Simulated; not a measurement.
## PBE against r2SCAN: AlAs, holes 7.0×10^21 cm⁻³

Start from AlAs in the zinc blende structure (space group F-43m, No. 216; a = 5.7284 Å).

(Cell as relaxed with PBE.)

Levels (PAW): PBE (420 eV, no SOC); r2SCAN (500 eV, scalar-relativistic without spin-orbit coupling).

Each level relaxes its own structure.

```tsv
base	PBE	r2SCAN
volume per atom	23.50 Å³	22.88 Å³
lattice parameter a	5.728 Å	5.678 Å
band gap	1.50 eV	1.82 eV
```

It is then changed as follows: holes 7.0×10^21 cm⁻³, on a uniform background at fixed cell.

```json
[
 {"quantity": "gap between the host's bands", "PBE": "1.77 eV", "r2SCAN": "2.06 eV"},
 {"quantity": "Fermi level relative to the doped band's edge (positive inside the band; to 0.05 eV)", "PBE": "+0.60 eV", "r2SCAN": "+0.60 eV"},
 {"quantity": "shift of the gap caused by the change", "PBE": "+0.26 eV", "r2SCAN": "+0.24 eV"},
 {"quantity": "gap character", "PBE": "indirect, Γ → X", "r2SCAN": "indirect, Γ → X"}
]
```

PBE's gap between the host's bands lies 0.29 eV below r2SCAN's; the two agree on the Fermi level from band edge and gap character. Neither level is exact; r2SCAN is the comparison here, not a measurement.

Charged cell with a jellium background: band edges are those of the host's band count, energies are not comparable with the neutral cell, and many-body gap narrowing is missing. Gaps are read on the SCF mesh and a high-symmetry path. No phonon test of stability was made.
